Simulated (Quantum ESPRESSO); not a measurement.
## Relaxation of cell and atoms of ZrO2 (P2_1/c, 12 atoms in the cell) at several settings

```xyz
12
Lattice="5.2370 0.0000 0.0000 0.0000 5.3123 0.0000 -0.8879 0.0000 5.3422" Properties=species:S:1:pos:R:3 pbc="T T T"
Zr     3.0881     5.0884     4.2225
Zr     1.2609     0.2239     1.1197
Zr     0.8169     2.4322     3.7908
Zr     3.5321     2.8801     1.5514
O     -0.3868     0.8834     4.5079
O      4.7358     4.4289     0.8343
O      4.2919     3.5395     3.5054
O      0.0572     1.7728     1.8368
O      2.8650     1.3675     0.1143
O      1.4840     3.9448     5.2279
O      1.9280     4.0236     2.5568
O      2.4210     1.2887     2.7854
```

Base: PBE, GBRV 1.5 ultrasoft (PBE) pseudopotentials (Quantum ESPRESSO). Its settings: ecutwfc = 40 Ry; ecutrho = 320 Ry; occupations = fixed; potentials = {Zr: zr_pbe_v1.uspp.F.UPF, O: o_pbe_v1.2.uspp.F.UPF}; K_POINTS = automatic 3 3 3 0 0 0; nbnd = 52; conv_thr = 1e-09 Ry; mixing_beta = 0.7. Starting volume 12.39 Å³ per atom.

Each line gives the change from the base single point and the result:

- calculation: scf → vc-relax; tprnfor: true → default; tstress: true → default; pseudopotentials: {Zr: zr_pbe_v1.uspp.F.UPF, O: o_pbe_v1.2.uspp.F.UPF} → {Zr: zr_lda_v1.uspp.F.UPF, O: o_lda_v1.2.uspp.F.UPF} [DFT, LDA (PZ), plane waves, GBRV 1.5 ultrasoft (LDA) pseudopotentials]: pressure -0.02 GPa; largest force (vector length) 0.013 eV/Å; final cell a = 5.089 Å, b = 5.185 Å, c = 5.241 Å, α = γ = 90.00°, β = 99.51°; final volume per atom 11.36 Å³; relaxation steps 18.
- calculation: scf → vc-relax; tprnfor: true → default; tstress: true → default; ecutwfc: 40 Ry → 56 Ry; ecutrho: 320 Ry → 448 Ry: pressure -0.02 GPa; largest force (vector length) 0.024 eV/Å; final cell a = 5.183 Å, b = 5.253 Å, c = 5.364 Å, α = γ = 90.00°, β = 99.67°; final volume per atom 12.00 Å³; relaxation steps 8; free energy against the base single point -14.6 meV/atom (partly from the higher cutoff, not only from the relaxation).
- calculation: scf → vc-relax; tprnfor: true → default; tstress: true → default; ecutwfc: 40 Ry → 24 Ry; ecutrho: 320 Ry → 192 Ry: pressure -23.31 GPa; largest force (vector length) 0.069 eV/Å; final cell a = 4.9424 Å, b = 5.1350 Å, c = 5.0242 Å, α = 90.00°, β = 97.67°, γ = 90.00°; final volume per atom 10.53 Å³; relaxation steps 20; free energy against the base single point 735.6 meV/atom. This cutoff is far too low: the plane-wave set is kept while the cell changes and is rebuilt only for the final values, so the shrunken cell, the large leftover pressure and the high energy are artefacts of the basis, not properties of ZrO2.

The starting cell comes from a database of computed structures (which also holds hypothetical and non-ambient phases and stackings), without a prior relaxation at this level. Its lattice was rescaled by a random factor within 2.5 % of one.
